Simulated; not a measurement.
Results of r²SCAN (PAW) for rock-salt ZnO (high-pressure phase).

Numerical settings: plane-wave cutoff 560 eV, 14×14×14 k mesh, Fermi–Dirac smearing 0.01 eV, scalar-relativistic PAW data made under PBE.

Energies at three volumes about the minimum:

| V (Å³/atom) | E − E_lowest (meV/atom) |
|---|---|
| 9.519 | 2.43 |
| 9.714 | 0.00 |
| 9.908 | 2.26 |

Q: Fit a parabola by hand: where is the minimum, what lattice constant follows, and what is the bulk modulus?

A: Slopes: (0.00 − 2.43)/(9.714 − 9.519) = -12.462 and (2.26 − 0.00)/(9.908 − 9.714) = 11.649 meV/Å³. Curvature E″ = 2 × (11.649 − (-12.462))/(9.908 − 9.519) = 123.964 meV/Å⁶. From the middle of the first interval, the slope vanishes at V0 = 9.6165 − (-12.462)/123.964 = 9.717 Å³/atom. B = V0 E″ = 9.717 × 123.964 meV/Å³ × 0.1602 GPa per meV/Å³ = 193 GPa. With 8 atoms in the cube, a = (8 × 9.717)^(1/3) = 4.268 Å. The full Birch–Murnaghan fit to all volumes gives V0 = 9.714 Å³/atom and B0 = 193 GPa.

Note: the relaxation could not lower the start's symmetry, so the cell can be a saddle point above a distorted one.
